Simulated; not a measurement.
LiBaF3 (Pm-3m), PBEsol, rigid bands: band gap 6.62 eV, N_c = 2.38e19 cm⁻³ and N_v = 1.33e21 cm⁻³ at 300 K, conductivity masses of 0.597 mₑ (electrons) and 3.11 mₑ (holes). Take k_BT = 0.02585 eV.

Question: What thermal injection velocity √(2k_BT/πm) limits a ballistic channel?

Answer: 6.96e6 cm/s for electrons and 3.05e6 cm/s for holes, a ratio of √(m_h/m_e) = 2.28, for dilute carriers.

Question: A film of it is 8 nm thick. Estimate the confinement energies in an infinite well.

Answer: ħ²π²/(2m t²) = 0.376 eV·nm²/(m/mₑ × t²) gives 9.84 meV for electrons and 1.89 meV for holes, so the gap would widen to about 6.63 eV. Finite barriers and nonparabolic bands lower this, and with several valleys or bands the heaviest mass along the normal sets the lowest level, not this average.

Question: Find the intrinsic carrier density and the intrinsic Fermi level.

Answer: n_i = √(N_c N_v) exp(−E_g/2k_BT) = 1.78e20 × exp(−128.04) = 4.4e-36 cm⁻³. The level lies (k_BT/2) ln(N_v/N_c) = 52 meV from mid-gap (positive towards the conduction band). Each 0.1 eV added to the gap lowers n_i by a factor of 6.9.

Rigid, parabolic bands with the computed gap; masses take one relaxation time for all states. Spin-orbit coupling is left out; where it splits the top of the valence band, N_v and the p-type Seebeck coefficient come out somewhat high without it.

Computed structure with no diffraction record at hand here (it may be known, metastable or hypothetical): LiBaF3 (Pm-3m).
